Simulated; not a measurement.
MgO tubes

Method: PBE (plane waves to 420 eV, PAW). Each body is periodic along its axis alone, with about 11 Å of vacuum beside it. Hypothetical models, rolled from the flat sheet. Each keeps the symmetry and period of its start, and lower forms weren't sought.

```
body     diameter (Å)  x = 1/diameter²  energy over the flat sheet (meV/atom)
-------  ------------  ---------------  -------------------------------------
(6,0)            6.51           0.0236                                     58
(5,5)            9.10           0.0121                               withheld
(10,0)          10.63           0.0088                                     21
(9,9)           16.38           0.0037                                      8
(11,11)         20.03           0.0025                                      6
```

Q: Fit a straight line in x to the 4 rows given and predict the withheld one.

A: Bending a plate to a radius R costs an energy that goes as 1/R². Least squares through the means (x̄ = 0.0097, ȳ = 23.2) gives y = -1 + 2490 x, which misses the given rows by 1 meV/atom at most. At x = 0.0121 it predicts 29 meV/atom. The calculation gives 26 meV/atom, so the line is off by +3 meV/atom.
